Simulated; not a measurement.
System: WS2 (P-3m1, No. 164, 12 atoms in the cell: a film of four layers with vacuum along c, not the bulk crystal; start mp-1028441; a measured phase of this formula has another space group). Method: LDA (plane waves, PAW).

Run with plane-wave cutoff 520 eV, 12×12×1 k mesh (along the axes of the cell as run), Fermi–Dirac smearing 0.01 eV, no spin polarisation, scalar-relativistic PAW data made under PBE.

Cell (relaxed at this level):

```cif
data_S8W4
_chemical_formula_sum 'W4 S8'
_space_group_name_H-M_alt 'P-3m1'
_space_group_IT_number 164
_space_group_name_Hall '-P 3 2"'
_cell_length_a 3.12639
_cell_length_b 3.12639
_cell_length_c 33.33167
_cell_angle_alpha 90.000
_cell_angle_beta 90.000
_cell_angle_gamma 120.000
loop_
_atom_site_label
_atom_site_type_symbol
_atom_site_symmetry_multiplicity
_atom_site_Wyckoff_symbol
_atom_site_fract_x
_atom_site_fract_y
_atom_site_fract_z
_atom_site_occupancy
W1 W 2 d 0.66667 0.33333 0.40881 1
W2 W 2 d 0.33333 0.66667 0.22654 1
S1 S 2 d 0.66667 0.33333 0.17974 1
S2 S 2 d 0.33333 0.66667 0.45568 1
S3 S 2 d 0.33333 0.66667 0.36194 1
S4 S 2 d 0.66667 0.33333 0.27341 1
```

Q: Estimate the band gap, smallest direct gap on the k points sampled and Γ–Γ gap that the calculation returns.

A: 
band gap: 0.99 eV
smallest direct gap on the k points sampled: 1.90 eV
Γ–Γ gap: 2.38 eV

Spin–orbit coupling is not included.

The computed numbers hold no vibrational or temperature effects.

It cost roughly 50 core-seconds of CPU time.

A start named mp-… is a Materials Project structure, which need not be a measured phase.

The program is a quantum-chemistry and plane-wave code.
